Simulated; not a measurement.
Levels about the gap of amorphous Si$_{8}$Al$_{22}$O$_{49}$ (79 atoms in a cell of 991 Å³, 2.68 g/cm³; zone centre alone, so wide bands show as single levels with stretches between that a denser mesh fills), at the geometry that PBE relaxed, where it gives 0.0 GPa on a denser mesh. The participation number counts the atoms over which a state spreads; weights are charges in smoothed Voronoi cells. The levels come from a single point, so bond lengths are those of that geometry. Method of the levels: PBE, scalar-relativistic without spin-orbit coupling. Sampling: the zone centre alone; Fermi-Dirac width 0.02 eV; no spin polarisation. At PBE the levels at the filled edge of the gap are localised (band-tail or defect states), and the nearest spread-out levels lie 4.6 eV apart at the zone centre.

Preparation: random packing, a CHGNet melt and quench, and a DFT relaxation. O atoms were pushed apart under 1.9 Å during the dynamics, to hinder bonds among them. The hot cell started wider than the set density and was brought back towards it in steps. It is the lowest in DFT energy of 2 quenches. It is a model cell: composition and starting density were chosen by hand, and all elements were melted together. No dispersion term was used. Its density started from a set value of 2.77 and ended at 2.68 g/cm³. The quench (nominally 310 K/ps over its main leg) was far faster than any real one, so the model tends to hold more defects than a real film. A cell of this size samples the disorder only roughly. Volume and shape were free in the relaxation.

| E - E(highest filled), eV | filling | participation number | largest on | weight O | weight Al | weight Si |
|---|---|---|---|---|---|---|
| -0.42 | filled | 7.6 | O, 2 neighbours | 0.95 | 0.05 | 0.01 |
| -0.39 | filled | 12.3 | O, 2 neighbours | 0.95 | 0.04 | 0.01 |
| -0.36 | filled | 11.7 | O, 2 neighbours | 0.95 | 0.04 | 0.01 |
| -0.22 | filled | 4.7 | O, 2 neighbours | 0.94 | 0.05 | 0.01 |
| -0.16 | filled | 4.4 | O, 2 neighbours | 0.94 | 0.05 | 0.01 |
| -0.14 | filled | 4.5 | O, 2 neighbours | 0.95 | 0.05 | 0.01 |
| 0.00 | filled | 4.3 | O, 2 neighbours | 0.95 | 0.04 | 0.01 |
| 3.57 | empty | 65.6 | Al, 4 neighbours | 0.61 | 0.32 | 0.07 |
| 5.35 | empty | 29.6 | Al, 4 neighbours | 0.60 | 0.34 | 0.06 |
| 5.44 | empty | 40.0 | Al, 4 neighbours | 0.61 | 0.33 | 0.06 |
| 5.68 | empty | 29.2 | Al, 4 neighbours | 0.61 | 0.32 | 0.08 |
| 5.73 | empty | 38.0 | Al, 4 neighbours | 0.60 | 0.32 | 0.08 |
| 5.98 | empty | 41.8 | O, 3 neighbours | 0.64 | 0.29 | 0.07 |

Most localised among these is the filled level at +0.00 eV, on a O atom, which has 2 neighbours (Si 1.62 Å, Al 1.74 Å).
